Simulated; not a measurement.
Run on LaSF (P4/nmm, lowered to P4mm in the start by one displaced atom; 6 atoms in the cell): relaxation of the atoms.

Method: LDA (PW92), default PAW files made with PBE (plane waves).

The change in words: one atom moved by 0.15 angstrom; relax: default → atoms; relax.f_tol: default → 0.02 eV/Å. Reference geometry:
```
LaSF
1.0
    4.02843     0.00000     0.00000
    0.00000     4.02843     0.00000
    0.00000     0.00000     6.92797
La S F
2 2 2
Cartesian
  0.00000   2.01421   5.33433
  2.01421   0.00000   1.59364
  2.01421   0.00000   4.51205
  0.00000   2.01421   2.41592
  2.01421   2.01421   0.00000
  0.00000   0.00000   0.00000
```

Reference input (self-consistent single point, DFT, LDA (PW92), plane waves, default PAW files made with PBE): basis.ecutwfc = 420 eV; kpoints.mp_grid.grid = 6 6 4; hamiltonian.xc = lda; hamiltonian.pseudopotentials = {kind: paw} (the program's default PAW files); scf.occupations.method = fixed. This run's input differs from it in these lines:

```diff
@@ -6,3 +6,3 @@
   atoms:
-    - { symbol: La, position_ang: [0.00000000, 2.01421350, 5.33432598] }
+    - { symbol: La, position_ang: [0.00000000, 2.01421350, 5.48432337] }
     - { symbol: La, position_ang: [2.01421350, 0.00000000, 1.59364002] }
@@ -21,2 +21,4 @@
   occupations: { method: fixed }
+relax:
+  f_tol: 0.02
 output:
```

The program printed (abridged):

```
   [... SCF lines of the steps left out ...]
relax step   1: F+E_penalty+E_count = -15492.28351441 eV  Δ(F+E_penalty+E_count) = +0.000e0 eV  max|allowed force component| = 1.143e0 eV/Å  Δτ_max = 0.0000 Å  (6 SCF iters, dr2 threshold 1.00e-5 eV, accepted)
relax step   2: F+E_penalty+E_count = -15492.22694241 eV  Δ(F+E_penalty+E_count) = +5.657e-2 eV  max|allowed force component| = 1.204e0 eV/Å  Δτ_max = 0.1950 Å  (6 SCF iters, dr2 threshold 8.17e-5 eV, rejected (line search))
relax step   3: F+E_penalty+E_count = -15492.35204541 eV  Δ(F+E_penalty+E_count) = -6.853e-2 eV  max|allowed force component| = 1.984e-1 eV/Å  Δτ_max = 0.0850 Å  (7 SCF iters, accepted)
relax step   4: F+E_penalty+E_count = -15492.35917360 eV  Δ(F+E_penalty+E_count) = -7.128e-3 eV  max|allowed force component| = 7.202e-3 eV/Å  Δτ_max = 0.0274 Å  (5 SCF iters, dr2 threshold 2.46e-6 eV, accepted)
relax step   5: F+E_penalty+E_count = -15492.35917403 eV  Δ(F+E_penalty+E_count) = -4.312e-7 eV  max|allowed force component| = 7.021e-3 eV/Å  Δτ_max = 0.0000 Å  (4 SCF iters, accepted)
the relaxation is at rest under the 8 symmetry operations that the run kept from its start: a minimum is not shown …
Stability not checked: this state was not tested for a lower state beside it, because too few of the mixer's solves of this state at the end of the SCF gave a …
Free energy (F): -15492.359174 eV
Internal energy: -15492.359174 eV  (E = F + TS)
E sigma→0 (E₀):  -15492.359174 eV
Fermi energy:    9.192899 eV
--- Forces (eV/Å), atoms counted from 1 ---
  atom   1  La    -0.00000000     0.00000000    -0.00334228
  atom   2  La     0.00000000     0.00000000    -0.00700452
   [... lines left out ...]
  atoms:
    - { symbol: La, position: [-4.7808485654257506e-35, 0.5, 0.7753912791173111] }
    - { symbol: La, position: [0.5, 0.0, 0.23205935270985623] }
    - { symbol: S, position: [0.5, 0.0, 0.6548695453035926] }
    - { symbol: S, position: [9.561697130851501e-35, 0.5, 0.35221449834699253] }
    - { symbol: F, position: [0.5, 0.5, 0.0035581621264521306] }
    - { symbol: F, position: [-4.7808485654257506e-35, 0.0, 0.0035581621264521306] }
```

The run converged. 

Summary of the result:
- Free energy E − TS (on the zero of these files) = -15492.3592 eV
- Top of the valence band (on the code's own zero) = 9.19 eV
- Gap on the k-point mesh = 1.32 eV
- Pressure = -4.33 GPa
- Largest force (vector length) = 0.007 eV/Å
- Relaxation steps = 5

The starting cell comes from a database of computed structures (which also holds hypothetical and non-ambient phases and stackings), without a prior relaxation at this level. Its lattice was rescaled by up to half a per cent. For this run, on top of that: one atom moved by 0.15 angstrom. The relaxation keeps the symmetry of its start, so its end need not be a minimum. The program's pressure includes its estimate of the finite-basis (Pulay) stress.

Cost on one core of a shared machine: roughly 50 s.

Keys are those of the program.
